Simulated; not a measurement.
W on the (0001) surface of 4H silicon carbide (H on every top atom; a constructed slab, bottom: 1 H on 1 bottom sites), one in a cell of 33 Å², energies for each. Energies are against an atom of bcc W, without zero-point or thermal terms; each row is named by its start.

The numbers are results of PBE (plane waves to 420 eV, PAW), not measurements.

Set-up: 41 atoms, 10.8 Å thick at the start with caps and adatoms under the adsorbate (thin: gaps and levels are the slab's own); mesh 4x4x1; 0.01 eV smearing; dipole correction on; 20 atoms held, the rest relaxed; each run with such symmetry as its start has; spin-polarised, no spin-orbit, no U, no dispersion correction.

A negative adsorption energy means that the adsorbate is more stable on the surface than in its reference. Heights count from the host atoms within 0.3 Å of the top one.

| starting site | E_ads (eV) | height (Å) | nearest host atom (Å) | bonded to | change of the vacuum step (eV) | lateral drift (Å) | moment (μB) |
|---|---|---|---|---|---|---|---|
| top H | 8.11 | 2.05 | H 2.02 | H | 0.22 | 0.0 | 6.0 |
| hollow H-H-H over C at depth 2.1 Å | 7.88 | 1.14 | H 2.12 | 3 H + 3 Si | 0.62 | 0.0 | 6.0 |
| hollow H-H-H over C at depth 7.2 Å | 7.82 | 1.15 | H 2.11 | 3 H + 3 Si | 0.48 | 0.0 | 6.0 |
| bridge H-H (span 3.1 Å) | 7.82 | 1.15 | H 2.11 | 3 H + 3 Si | 0.48 | 0.9 | 6.0 |
